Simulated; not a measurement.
**What Nb on a Si site (antisite) does to NbSi2**

Base system: an 18-atom supercell of NbSi₂ (space group P6_222, No. 180; a = 4.7676 Å, c = 6.5758 Å) at its relaxed geometry.

Now apply this change: one Si atom is replaced by Nb, atoms relaxed at fixed cell, starting from a slightly rattled geometry.

Computed with Kohn–Sham DFT with the PBEsol functional, run with PAW and 420 eV plane waves, spin-orbit coupling left out, earlier PAW set. k-mesh 4×7×5 (Γ-centred); smearing 0.05 eV (Fermi–Dirac).

| quantity | base | changed | shift |
|---|---|---|---|
| pressure | 0.0 GPa | 6.6 GPa | +6.6 GPa |
| largest displacement of a host atom from its site in the perfect cell | – | 0.76 Å | – |
| shift of the substituted atom off its lattice site | – | 0.78 Å | – |

The cell is small, so the values are those of an ordered compound at a high defect concentration; dilute-limit values will differ. The final runs are not spin-polarised. The defect cell, Nb7Si11, has an odd electron count. The defect cell is not spin-polarised.
